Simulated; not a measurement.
Take CdS in the zinc blende structure (space group F-43m, No. 216) as the base.

```xyz
2
Lattice="0.0000 2.9124 2.9124 2.9124 0.0000 2.9124 2.9124 2.9124 0.0000" Properties=species:S:1:pos:R:3 pbc="T T T"
S      4.3686     4.3686     4.3686
Cd     0.0000     0.0000     0.0000
```

Cartesian axes are those of the cell as printed.

Computed with PBEsol, no spin-orbit coupling, earlier PAW set.

The change: every lattice vector is stretched by 1.32 %, atoms relaxed at fixed cell.

Question: Predict the stress tensor and what it implies for the stiffness.

Answer: Stress of the strained cell less that of the base (GPa, compression positive):
```
  -2.21    0.00    0.00
   0.00   -2.21    0.00
   0.00    0.00   -2.21
```

Then B = −ΔP/(ΔV/V₀) with ΔV/V₀ = 0.0401 gives secant stiffness values (nonlinear terms included at this strain): B ≈ 55 GPa.

As a check, the harmonic strain energy −½ V₀ Δσ:ε is 6.7 meV/atom; the computed energy rise is 7.1 meV/atom.

No phonon test of stability was made.
